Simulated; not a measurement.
Base system: TaN in the rock salt structure (space group Fm-3m, No. 225; a = 4.417 Å). Axes: x, y, z lie along the cube axes.

Calculations: PBE, PAW, 420 eV (without spin-orbit coupling).

Strains are applied to the cell and any free atomic positions relax; under biaxial strain the out-of-plane vector relaxes too.

One change was made to it. Results:

The energy rises by 3.2 meV/atom; the pressure goes from zero to 5.8 GPa; the band gap stays zero.

**Question.** Name the change that was made.
A) biaxial strain +1.49 %, plane normal [001], relaxed out of plane
B) biaxial strain −0.76 %, plane normal [001], relaxed out of plane
C) isotropic strain −0.56 %
D) isotropic strain +0.31 %

**Answer.** C, isotropic strain −0.56 %. For comparison, the pressure in the other runs: isotropic strain +0.31 % gives -3.0 GPa; biaxial strain −0.76 %, plane normal [001], relaxed out of plane gives 4.2 GPa; biaxial strain +1.49 %, plane normal [001], relaxed out of plane gives -7.1 GPa.

Without a gap, meshes like the base's 18×18×18 leave anisotropic stresses uncertain by several tenths of a GPa, and small strain energies with them. No phonon test of stability was made. All final runs are without spin polarisation. This is not the structure that TaN has at room temperature and ambient pressure.
